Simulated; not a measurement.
Take BP in the zinc blende structure (space group F-43m, No. 216; a = 4.4905 Å) as the base. Axes: x, y, z lie along the cube axes.

Computed with LDA, scalar-relativistic without spin-orbit coupling.

Base values:

Band gap: 1.14 eV
Pressure: -0.01 GPa

It is then changed as follows: tensor shear ε_xy = +1.71 % (engineering shear γ = 0.0342), atoms relaxed at fixed cell.

**Question.** Predict the new band gap and pressure.

**Answer.** The band gap falls by 0.32 eV, from 1.14 eV to 0.82 eV; the pressure (mean of the normal stresses, compression positive) goes up by 0.14 GPa, from -0.01 GPa to 0.13 GPa.

The cells carry an imposed strain or load. Stability against distortions was not tested.
